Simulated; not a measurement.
System: Mg₂SnO₄ (Fd-3m, No. 227, 14 atoms in the cell; start mp-973261). This is a hypothetical normal spinel with all Sn on the tetrahedral sites; real Mg₂SnO₄ is an inverse spinel, with Sn on octahedral sites. Method: LDA (PAW).

Settings: plane-wave cutoff 520 eV, 8×8×8 k mesh, Fermi–Dirac smearing 0.01 eV, scalar-relativistic PAW data made under PBE.

Cell (relaxed at this level):

```xyz
14
Lattice="0.0000 4.2432 4.2432 4.2432 0.0000 4.2432 4.2432 4.2432 0.0000" Properties=species:S:1:pos:R:3 pbc="T T T"
Mg     3.1824     3.1824     1.0608
Mg     3.1824     1.0608     3.1824
Mg     1.0608     1.0608     1.0608
Mg     1.0608     3.1824     3.1824
Sn     6.3648     6.3648     6.3648
Sn     4.2432     4.2432     4.2432
O      5.2346     7.4949     5.2346
O      3.1131     3.1131     3.1131
O      7.4949     5.2346     5.2346
O      5.3733     5.3733     3.1131
O      5.2346     5.2346     7.4949
O      3.1131     5.3733     5.3733
O      7.4949     7.4949     7.4949
O      5.3733     3.1131     5.3733
```

Q: Estimate the band gap that the calculation returns.

A: 
- band gap = 2.13 eV

Spin–orbit coupling is not included.

Static lattice: no zero-point or thermal effects.

A start named mp-… is a Materials Project structure, which need not be a measured phase.
